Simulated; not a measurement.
**A constructed model of the (111)A surface of zinc-blende InP (in the relaxation 2 In–P bonds formed), In-terminated, 2x2 P adatom at T1 (bottom of the slab: 3 H on 4 bottom sites)**

These are r2SCAN, at the PBE geometry (plane waves to 500 eV, PAW) values and carry that method's errors.

Model: 36-atom slab, 15.2 Å thick at the start with caps and adatoms, 3x3x1 mesh, Fermi-Dirac 0.025 eV, dipole correction, single point; on the structure that PBE left under its start's symmetry; no spin, no spin-orbit, no U. In PBE it lies 0.05 eV a 1x1 cell over the lowest computed structure of the same composition (2x2 P adatom at H3).

| Quantity | Value |
|---|---|
| gap of the slab on its k-mesh | 0.52 eV |
| highest filled level below the top vacuum level | 5.16 eV |
| cost | about 6 core-minutes (a rough figure) |
